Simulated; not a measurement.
# Pressure series in CdI2

The parent structure is CdI₂ in the CdI2 type structure (space group P-3m1, No. 164; layered, stacked along the Cartesian z axis).

```
CdI2
1.0
    4.24216     0.00000     0.00000
   -2.12108     3.67382     0.00000
    0.00000     0.00000     6.82248
Cd I
1 2
Direct
  0.00000   0.00000   0.00000
  0.33333   0.66667   0.25360
  0.66667   0.33333   0.74640
```

Cell and atoms are relaxed at each pressure.

Calculations: PBE-D3(BJ), PAW, 420 eV (no spin-orbit coupling).

Notes on the quantities. enthalpy: H = E + PV relative to the base's energy.

| variant | band gap | enthalpy | volume per atom |
|---|---|---|---|
| base | 2.30 eV | – | 35.44 Å³ |
| pressure 0.3 GPa | 2.28 eV | +0.07 eV/atom | 34.86 Å³ |
| pressure 0.7 GPa | 2.26 eV | +0.15 eV/atom | 34.20 Å³ |
| pressure 1.5 GPa | 2.20 eV | +0.32 eV/atom | 33.14 Å³ |
| pressure 3 GPa | 2.11 eV | +0.62 eV/atom | 31.65 Å³ |
| pressure 5 GPa | 1.99 eV | +1.01 eV/atom | 30.20 Å³ |
| pressure 7.5 GPa | 1.80 eV | +1.47 eV/atom | 28.82 Å³ |
| pressure 10 GPa | 1.64 eV | +1.91 eV/atom | 27.72 Å³ |

Spin-orbit coupling, missing from the scalar runs, can matter with I. Load acts through the strain it causes; cell and atoms are relaxed under it. Stability against distortions was not tested. No other phases were tried under pressure.
